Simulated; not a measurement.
Ca₃PN (Pm-3m): band-edge transport data

```
CELL_PARAMETERS angstrom
      4.66240     0.00000     0.00000
      0.00000     4.66240     0.00000
      0.00000     0.00000     4.66240
ATOMIC_POSITIONS crystal
  Ca 0.50000 0.00000 0.50000
  Ca 0.00000 0.50000 0.50000
  Ca 0.50000 0.50000 0.00000
  P  0.00000 0.00000 0.00000
  N  0.50000 0.50000 0.50000
```

Method: PBEsol, rigid bands (plane waves, PAW, scalar-relativistic). How the cell was made: cell and atoms relaxed with PBEsol.

The band gap is 0.70 eV, the electron conductivity mass (300 K, dilute) is 0.37 mₑ and the hole conductivity mass (300 K, dilute) is 0.38 mₑ. The effective density of states N_c (300 K) is 1.2e19 cm⁻³. The effective density of states N_v (300 K) is 1.5e19 cm⁻³. The density-of-states mass, electrons comes out as 0.61 mₑ. The density-of-states mass, holes is 0.72 mₑ and the Seebeck coefficient, n-type 1e19 cm⁻³, 300 K is -238 μV/K. The best n-type power factor at 300 K for τ = 10 fs (best axis; densities from 1e16 to 1e21 cm⁻³ tried, whether or not they can be reached) is 5.3 μW/(cm·K²) at 3e19 cm⁻³ and the Seebeck coefficient, p-type 1e19 cm⁻³, 300 K comes out as 252 μV/K. The best p-type power factor at 300 K for τ = 10 fs (best axis; densities from 1e16 to 1e21 cm⁻³ tried, whether or not they can be reached) comes out as 6.1 μW/(cm·K²) at 3e19 cm⁻³.

Rigid bands; masses and Seebeck coefficients take one relaxation time τ for all states and one kind of carrier; polarons and phonon drag are left out. Spin-orbit coupling is left out; where it splits the top of the valence band, N_v and the p-type Seebeck coefficient come out somewhat high without it.

Formula and space group known from diffraction (Crystallography Open Database), not checked to be the room-temperature form: Ca3PN (Pm-3m).
